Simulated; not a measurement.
A structure of (PbTe)13/(SnTe)5 rock salt (110) superlattice on PbTe off equilibrium:

```xyz
36
Lattice="4.6453 0.0000 0.0000 0.0000 6.5687 0.0000 0.0000 0.0000 41.3562" Properties=species:S:1:pos:R:3 pbc="T T T"
Pb     0.0000     0.0000     0.0000
Te     0.0000     3.2843     0.0000
Pb     2.3226     3.2843     2.3226
Te     2.3226     0.0000     2.3226
Pb     0.0000     0.0000     4.6453
Te     0.0000     3.2843     4.6453
Pb     2.3226     3.2843     6.9679
Te     2.3226     0.0000     6.9679
Pb     0.0000     0.0000     9.2906
Te     0.0000     3.2843     9.2906
Pb     2.3226     3.2843    11.6132
Te     2.3226     0.0000    11.6132
Pb     0.0000     0.0000    13.9359
Te     0.0000     3.2843    13.9359
Pb     2.3226     3.2843    16.2585
Te     2.3226     0.0000    16.2585
Pb     0.0000     0.0000    18.5812
Te     0.0000     3.2843    18.5812
Pb     2.3226     3.2843    20.9038
Te     2.3226     0.0000    20.9038
Pb     0.0000     0.0000    23.2264
Te     0.0000     3.2843    23.2264
Pb     2.3226     3.2843    25.5491
Te     2.3226     0.0000    25.5491
Pb     0.0000     0.0000    27.8717
Te     0.0000     3.2843    27.8717
Sn     2.3226     3.2843    30.1492
Te     2.3226     0.0000    30.1492
Sn     0.0000     0.0000    32.3816
Te     0.0000     3.2843    32.3816
Sn     2.3226     3.2843    34.6140
Te     2.3226     0.0000    34.6140
Sn     0.0000     0.0000    36.8463
Te     0.0000     3.2843    36.8463
Sn     2.3226     3.2843    39.0787
Te     2.3226     0.0000    39.0787
```

Computed with PBE (plane waves to 420 eV, PAW). Scalar-relativistic, without spin–orbit coupling. Its k-point mesh 7×5×1, Fermi–Dirac width 0.01 eV.

Question: What forces act on the atoms (eV/Å, in the order given), and what is the pressure?

Answer: 
```
atom     Fx     Fy      Fz
----  -----  -----  ------
Pb1   0.000  0.000   0.096
Te2   0.000  0.000  -0.123
Pb3   0.000  0.000   0.017
Te4   0.000  0.000   0.015
Pb5   0.000  0.000   0.002
Te6   0.000  0.000  -0.005
Pb7   0.000  0.000   0.005
Te8   0.000  0.000   0.000
Pb9   0.000  0.000   0.001
Te10  0.000  0.000  -0.001
Pb11  0.000  0.000   0.001
Te12  0.000  0.000   0.000
Pb13  0.000  0.000   0.000
Te14  0.000  0.000   0.000
Pb15  0.000  0.000  -0.001
Te16  0.000  0.000   0.000
Pb17  0.000  0.000  -0.001
Te18  0.000  0.000   0.001
Pb19  0.000  0.000  -0.005
Te20  0.000  0.000   0.000
Pb21  0.000  0.000  -0.002
Te22  0.000  0.000   0.005
Pb23  0.000  0.000  -0.017
Te24  0.000  0.000  -0.015
Pb25  0.000  0.000  -0.096
Te26  0.000  0.000   0.123
Sn27  0.000  0.000  -0.082
Te28  0.000  0.000   0.126
Sn29  0.000  0.000  -0.003
Te30  0.000  0.000  -0.018
Sn31  0.000  0.000   0.000
Te32  0.000  0.000   0.000
Sn33  0.000  0.000   0.003
Te34  0.000  0.000   0.018
Sn35  0.000  0.000   0.082
Te36  0.000  0.000  -0.126
```

Pressure: -0.32 GPa.
